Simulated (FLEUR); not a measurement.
**Convergence study of the basis cutoff for Be (P-3m1, 2 atoms in the cell)**

```yaml
crystal:
  lattice:
    - [1.13928, -1.97328, 0.00000]
    - [1.13928, 1.97328, 0.00000]
    - [0.00000, 0.00000, 3.56210]
  atoms:
    - { symbol: Be, position: [0.33333, 0.66667, 0.26404] }
    - { symbol: Be, position: [0.66667, 0.33333, 0.75000] }
```

Computed with PBE, all-electron FLAPW (FLEUR), scalar-relativistic valence.

Base settings: Kmax = 4.3 1/bohr; GmaxXC = 17.2 1/bohr; xcFunctional = pbe; jspins = 1; l_soc = F; mode = hist; fermiSmearingEnergy = 0.00367493 Htr; mesh (inpgen div1-3) = 6 6 3; inpgen gamma flag = true; Gmax = 17.2 1/bohr.

Moved along: Gmax, GmaxXC.

The second cell is the first with its lattice scaled by 0.98.

The mesh stays at the base's, so the ladder's end is converged at best in this setting alone.

Only quantities that move along the ladder and can be compared are tabulated.

The starting cell has typed, rounded lattice constants, without a prior relaxation at this level. Its lattice was rescaled by up to half a per cent. One atom was moved a little off its site on purpose. Values depend on the basis (sphere radii, cutoffs, local orbitals), which need not be converged.

```tsv
Kmax	free energy less the last step's (meV/atom)	energy of the compressed cell less the first (meV/atom)	largest difference of a force vector from the last step's (eV/Å)
2.54 1/bohr	128.52	15.69	0.045
2.72 1/bohr	56.46	18.39	0.017
2.88 1/bohr	20.33	19.07	0.003
3.04 1/bohr	10.66	9.45	0.002
3.19 1/bohr	5.71	9.50	0.002
3.33 1/bohr	3.73	9.36	0.001
3.6 1/bohr	1.52	9.07	0.000
3.85 1/bohr	0.75	9.06	0.000
4.08 1/bohr	0.34	9.09	0.000
4.3 1/bohr	0.14	9.12	0.000
4.51 1/bohr	0.07	9.11	0.000
4.71 1/bohr	0.04	9.11	0.000
5 1/bohr	0.02	9.10	0.000
5.27 1/bohr	0.01	9.11	0.000
5.69 1/bohr	0.00	9.11	0.000
```

Coarsest Kmax that holds the forces within 0.01 eV/Å of the last step, with all finer ones: 2.88 1/bohr; the step before is off by 0.017 eV/Å.

Coarsest Kmax that holds the energy of the compressed cell less the first within 0.2 meV/atom of the last step, with all finer ones: 3.6 1/bohr; the step before is off by 0.25 meV/atom.

Coarsest Kmax that holds the free energy within 1 meV/atom of the last step, with all finer ones: 3.85 1/bohr; the step before is off by 1.5 meV/atom.

The energy difference between the two cells stays within 1 meV/atom of the last step's from 3.04 1/bohr on, the total only from 3.85 1/bohr on: much of the error is common to both cells and cancels.
